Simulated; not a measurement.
The parent structure is YN in the rock salt structure (space group Fm-3m, No. 225; a = 4.8198 Å). Axes: x, y, z lie along the cube axes.

Computed with LDA/PAW, spin-orbit coupling left out.

Before the change:

- Shortest interatomic distance: 4.554 bohr
- Pressure: 0.0 GPa

One thing is altered: biaxial strain −2.50 %, plane normal [001], relaxed out of plane (Cartesian); in-plane vectors clamped, the third vector and the atoms free.

Q: What does the calculation give for the energy relative to the base after the change?

A: The energy increases by 25 meV/atom.

Q: How does this affect the pressure?

A: The pressure (mean of the normal stresses, compression positive) goes from zero to 8.3 GPa.

Both final runs use a Γ-centred 12 × 12 × 12 k-mesh. No phonon test of stability was made. The final runs are not spin-polarised. Gaps under 0.05 eV, about the width of the smearing, are given as zero.
